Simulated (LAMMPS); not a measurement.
MD of Al (fcc) at zero pressure, 864 atoms, as a liquid; each row is its own run.

Model: classical MD, pair style meam, file MoCoNiVFeAlCr_2nn.meam, run in LAMMPS.

| T (K) | viscosity (mPa s) |
|---|---|
| 650 | 3.71 ± 0.93 |
| 1170 | 1.25 ± 0.10 |
| 1310 | 0.925 ± 0.086 |

Task: Fit an Arrhenius law, ln y = a + b / x, to these rows (x is the first column, y the second) and predict the run at x = 1210.

Result: Least squares gives a = -1.3205 and b = 1716. The slope times kB gives an activation energy of 0.15 eV. At x = 1210 the fit predicts 1.10 mPa s. The run itself gave 1.46 ± 0.06 mPa s, so the fit is 25 % low. This miss doesn't show a departure from the Arrhenius law: the run at 1210 K even lies above the one at 1170 K, though the viscosity of such a liquid falls on heating. Viscosities from single runs of 60 ps scatter this much, and their error bars can be too small.

Caution (row 650): this liquid lies under the melting point of about 940 K that MEAM MoCoNiVFeAlCr_2nn.meam gives, so it is undercooled.
